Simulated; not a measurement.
A junction of CaS and LiBr (rock salt type) with the (001) plane, the lattice of BaO, plain interfaces has a valence offset of -1.00 eV and a conduction offset of +1.73 eV (LiBr less CaS; cell of 6/6 layers).

Plane-wave PAW runs of the program at 420 eV without spin–orbit coupling: superlattices relaxed at PBE give the line-up of the potential, and HSE06 the edges of the strained bulks, on coarser meshes and at the points of PBE's edges. Conduction edges are the lowest valleys, and lattices are PBE's, which mostly lie over measured ones. Materials are held in the type named, stable or not, and perovskites are cubic and untilted by symmetry.

The pair is picked from cases where an offset moves by 0.05 eV or more; larger jumps than 0.2 eV per 1 % of strain, or 0.6 eV, are left out as doubtful line-ups.

How do they change on going to the lattice of CaS, all else kept?

The valence offset stays within 0.05 eV, at -1.02 eV, and the conduction offset moves by -0.30 eV to +1.43 eV.
